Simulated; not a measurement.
The reference is MoSe$_{2}$ in the 2H-MoS2 type structure (space group P6_3/mmc, No. 194; a = 3.2278 Å, c = 12.3469 Å; layered, stacked along the Cartesian z axis). Axes: x lies along a and z along c of the hexagonal cell.

Now apply this change: uniaxial strain ε_zz = +4.87 %, all other strain components held at zero, atoms relaxed at fixed cell.

Levels (PAW): PBEsol-D3(BJ) (420 eV, no spin-orbit coupling); r2SCAN (500 eV, spin-orbit coupling left out); HSE06 (420 eV, scalar-relativistic without spin-orbit coupling).

At the geometry relaxed with PBEsol-D3(BJ), these levels gave the following band gaps, in shuffled order: (a) 0.99 eV, (b) 0.83 eV, (c) 1.36 eV.

Problem. Match each gap to its level.

Solution. (a) r2SCAN; (b) PBEsol-D3(BJ); (c) HSE06.

Single points use the geometry relaxed with PBEsol-D3(BJ). The hybrid gap comes from the SCF mesh plus the semilocal run's edge points and a few special points and is an upper bound. Whether these cells are dynamically stable was not tested.
